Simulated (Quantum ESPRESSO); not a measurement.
A self-consistent single point of TiCo₂ (Fd-3m, 6 atoms in the cell) with Quantum ESPRESSO

Computed with LDA (PZ), GBRV 1.5 ultrasoft (LDA) pseudopotentials (plane waves; Quantum ESPRESSO).

Input:

```fortran
&CONTROL
    calculation = 'scf'
    outdir = './tmp'
    pseudo_dir = './'
    tprnfor = .true.
    tstress = .true.
/
&SYSTEM
    ibrav = 0
    nat = 6
    ntyp = 2
    ecutwfc = 50
    ecutrho = 400
    occupations = 'smearing'
    smearing = 'marzari-vanderbilt'
    degauss = 0.0073499
    nspin = 2
    starting_magnetization(1) = 0.083
    starting_magnetization(2) = 0.176
/
&ELECTRONS
    conv_thr = 1.0e-11
    mixing_beta = 0.3
/
ATOMIC_SPECIES
Ti    47.8670  ti_lda_v1.4.uspp.F.UPF
Co    58.9332  co_lda_v1.2.uspp.F.UPF
ATOMIC_POSITIONS {angstrom}
Ti    3.3082800000    3.3082800000    3.3082800000
Ti    4.9624200000    4.9624200000    4.9624200000
Co    0.8270700000    2.4812100000    2.4812100000
Co    2.4812100000    2.4812100000    0.8270700000
Co    2.4812100000    0.8270700000    2.4812100000
Co    0.8270700000    0.8270700000    0.8270700000
K_POINTS {automatic}
5 5 5  0 0 0
CELL_PARAMETERS {angstrom}
   0.0000000000     3.3082800000     3.3082800000
   3.3082800000     0.0000000000     3.3082800000
   3.3082800000     3.3082800000     0.0000000000
```

Output (repeated stretches shortened):

```
     Message from routine setup:
     using ibrav=0 with symmetry is DISCOURAGED, use correct ibrav instead
     G-vector sticks info
     --------------------
     sticks:   dense  smooth     PW     G-vecs:    dense   smooth      PW
     Sum        2161    1069    313                66027    23409    3719

     bravais-lattice index     =            0
     lattice parameter (alat)  =       8.8413  a.u.
     unit-cell volume          =     488.6899 (a.u.)^3
     number of atoms/cell      =            6
     number of atomic types    =            2
     number of electrons       =        92.00
     number of Kohn-Sham states=           55
     kinetic-energy cutoff     =      50.0000  Ry
     charge density cutoff     =     400.0000  Ry
     scf convergence threshold =      1.0E-11
     mixing beta               =       0.3000
     number of iterations used =            8  plain     mixing
     Exchange-correlation= SLA  PZ   NOGX NOGC
                           (   1   1   0   0   0   0   0)

     crystal axes: (cart. coord. in units of alat)
               a(1) = (   0.000000   0.707107   0.707107 )
               a(2) = (   0.707107   0.000000   0.707107 )
               a(3) = (   0.707107   0.707107   0.000000 )

     reciprocal axes: (cart. coord. in units 2 pi/alat)
               b(1) = ( -0.707107  0.707107  0.707107 )
               b(2) = (  0.707107 -0.707107  0.707107 )
               b(3) = (  0.707107  0.707107 -0.707107 )

     ./ti_lda_v1.4.uspp.F.UPF
     Pseudo is Ultrasoft + core correction, Zval = 12.0
     Using radial grid of  851 points,  6 beta functions with:
     Q(r) pseudized with  6 coefficients,  rinner =    1.000   1.000   1.000
                                                       1.000   1.000

     ./co_lda_v1.2.uspp.F.UPF
     Pseudo is Ultrasoft + core correction, Zval = 17.0
     Using radial grid of  863 points,  6 beta functions with:
   [... lines left out ...]

   Cartesian axes

     site n.     atom                  positions (alat units)
         1        Ti     tau(   1) = (   0.7071068   0.7071068   0.7071068  )
         2        Ti     tau(   2) = (   1.0606602   1.0606602   1.0606602  )
         3        Co     tau(   3) = (   0.1767767   0.5303301   0.5303301  )
         4        Co     tau(   4) = (   0.5303301   0.5303301   0.1767767  )
         5        Co     tau(   5) = (   0.5303301   0.1767767   0.5303301  )
         6        Co     tau(   6) = (   0.1767767   0.1767767   0.1767767  )

     number of k points=    10  Marzari-Vanderbilt smearing, width (Ry)=  0.0073
                       cart. coord. in units 2pi/alat
        k(    1) = (   0.0000000   0.0000000   0.0000000), wk =   0.0080000
        k(    2) = (   0.1414214   0.1414214  -0.1414214), wk =   0.0640000
        k(    3) = (   0.2828427   0.2828427  -0.2828427), wk =   0.0640000
   [... 7 lines left out ...]

     Dense  grid:    66027 G-vectors     FFT dimensions: (  60,  60,  60)

     Smooth grid:    23409 G-vectors     FFT dimensions: (  40,  40,  40)

     Initial potential from superposition of free atoms

     starting charge      85.9999, renormalised to      92.0000

     negative rho (up, down):  4.700E-04 3.983E-04
     Self-consistent Calculation

     iteration #  1     ecut=    50.00 Ry     beta= 0.30
     Davidson diagonalization with overlap
     ethr =  1.00E-02,  avg # of iterations =  3.2

     total energy              =   -1379.19108854 Ry
     estimated scf accuracy    <     145.16250303 Ry

     total magnetization       =     3.23 Bohr mag/cell
     absolute magnetization    =     3.30 Bohr mag/cell

     iteration #  2     ecut=    50.00 Ry     beta= 0.30
     Davidson diagonalization with overlap
     ethr =  1.00E-02,  avg # of iterations =  6.5

     negative rho (up, down):  7.718E-05 8.401E-05

     total energy              =   -1433.75048071 Ry
     estimated scf accuracy    <      96.09053856 Ry

     total magnetization       =     0.13 Bohr mag/cell
     absolute magnetization    =     0.73 Bohr mag/cell

     iteration #  3     ecut=    50.00 Ry     beta= 0.30
     Davidson diagonalization with overlap
     ethr =  1.00E-02,  avg # of iterations =  2.4

     negative rho (up, down):  1.220E-04 1.283E-04

   [... lines left out ...]

     iteration # 45     ecut=    50.00 Ry     beta= 0.30
     Davidson diagonalization with overlap
     ethr =  1.00E-13,  avg # of iterations =  4.1

     negative rho (up, down):  3.146E-04 3.146E-04

     total energy              =   -1432.00698893 Ry
     estimated scf accuracy    <          1.1E-11 Ry

     total magnetization       =    -0.00 Bohr mag/cell
     absolute magnetization    =     0.00 Bohr mag/cell

     iteration # 46     ecut=    50.00 Ry     beta= 0.30
     Davidson diagonalization with overlap
     ethr =  1.00E-13,  avg # of iterations =  4.0

     negative rho (up, down):  3.146E-04 3.146E-04

     Magnetic moment per site  (integrated on atomic sphere of radius R)
     atom   1 (R=0.242)  charge= 10.2745  magn=  0.0000
     atom   2 (R=0.242)  charge= 10.2745  magn=  0.0000
     atom   3 (R=0.206)  charge= 15.3653  magn= -0.0000
     atom   4 (R=0.206)  charge= 15.3653  magn= -0.0000
     atom   5 (R=0.206)  charge= 15.3653  magn= -0.0000
     atom   6 (R=0.206)  charge= 15.3653  magn= -0.0000
     End of self-consistent calculation

 ------ SPIN UP ------------

          k = 0.0000 0.0000 0.0000 (  2891 PWs)   bands (ev):

   -76.9835 -76.8997 -76.8997 -76.8997 -41.0921 -40.7649 -40.7649 -40.7649
   -40.6379 -40.6379 -40.4864 -40.4864 -40.4864 -40.4567 -40.4567 -40.4567
   -39.1965 -39.0954 -15.8182 -15.8182 -15.8182 -15.6029 -15.6029 -15.6029
     9.0706  12.4168  13.2320  13.2320  13.2320  14.1164  14.1164  14.1164
    14.4075  14.4075  15.9624  15.9624  16.4633  16.4633  16.4633  16.5923
    16.5923  16.5923  16.6732  16.6732  16.7514  16.7514  16.7514  18.1294
    18.1294  18.1294  18.3094  18.3094  18.3094  18.6674  19.9132

          k = 0.1414 0.1414-0.1414 (  2899 PWs)   bands (ev):

   -76.9777 -76.9056 -76.8997 -76.8997 -41.0609 -40.7623 -40.7521 -40.7521
   -40.6300 -40.6300 -40.5232 -40.4959 -40.4959 -40.4683 -40.4683 -40.4567
   -39.1876 -39.1025 -15.8260 -15.8260 -15.8158 -15.6079 -15.5949 -15.5949
     9.5269  12.5772  13.3010  13.3187  13.3187  13.8658  14.2414  14.2414
    14.5018  14.5018  15.7248  15.7248  15.7843  15.9651  15.9651  16.4755
    16.6085  16.6085  16.7314  16.7979  16.7979  17.1799  17.1799  17.2697
    17.9912  17.9912  18.1294  18.3821  18.3821  19.7490  19.8235

   [... 8 blocks of this kind left out ...]

 ------ SPIN DOWN ----------

          k = 0.0000 0.0000 0.0000 (  2891 PWs)   bands (ev):

   -76.9836 -76.8998 -76.8998 -76.8998 -41.0921 -40.7649 -40.7649 -40.7649
   -40.6379 -40.6379 -40.4864 -40.4864 -40.4864 -40.4567 -40.4567 -40.4567
   -39.1965 -39.0954 -15.8182 -15.8182 -15.8182 -15.6029 -15.6029 -15.6029
     9.0706  12.4168  13.2320  13.2320  13.2320  14.1163  14.1163  14.1163
    14.4074  14.4074  15.9624  15.9624  16.4633  16.4633  16.4633  16.5923
    16.5923  16.5923  16.6731  16.6731  16.7514  16.7514  16.7514  18.1294
    18.1294  18.1294  18.3094  18.3094  18.3094  18.6674  19.9132

          k = 0.1414 0.1414-0.1414 (  2899 PWs)   bands (ev):

   -76.9777 -76.9056 -76.8998 -76.8998 -41.0610 -40.7623 -40.7521 -40.7521
   -40.6300 -40.6300 -40.5232 -40.4959 -40.4959 -40.4683 -40.4683 -40.4567
   [... lines left out ...]

   [... 8 blocks of this kind left out ...]

     the Fermi energy is    17.3077 ev

!    total energy              =   -1432.00698893 Ry
     estimated scf accuracy    <          2.0E-12 Ry
     smearing contrib. (-TS)   =      -0.00053083 Ry
     internal energy E=F+TS    =   -1432.00645810 Ry

     The total energy is F=E-TS. E is the sum of the following terms:
     one-electron contribution =    -784.98469762 Ry
     hartree contribution      =     444.80118514 Ry
     xc contribution           =    -164.60589647 Ry
     ewald contribution        =    -927.21704916 Ry

     total magnetization       =    -0.00 Bohr mag/cell
     absolute magnetization    =     0.00 Bohr mag/cell

     convergence has been achieved in  46 iterations

     negative rho (up, down):  3.146E-04 3.146E-04

     Forces acting on atoms (cartesian axes, Ry/au):

     atom    1 type  1   force =     0.00000000    0.00000000    0.00000000
   [... zero for the other atoms too ...]

     Total force =     0.000000     Total SCF correction =     0.000000

     negative rho (up, down):  3.146E-04 3.146E-04
          total   stress  (Ry/bohr**3)                   (kbar)     P=     -137.16
  -0.00093242  -0.00000000  -0.00000000         -137.16       -0.00       -0.00
  -0.00000000  -0.00093242  -0.00000000           -0.00     -137.16       -0.00
  -0.00000000  -0.00000000  -0.00093242           -0.00       -0.00     -137.16

   JOB DONE.
```

The run converged in 46 iterations.

The starting cell comes from a database of computed structures (which also holds hypothetical and non-ambient phases and stackings), without a prior relaxation at this level. Its lattice was rescaled by a random factor within 2.5 % of one. The starting moments vanished: the run ended non-magnetic, which need not be the lowest state. With a pressure of about -14 GPa the cell is away from its equilibrium volume at this level.

Cost on one core of a shared machine: roughly 6 min.
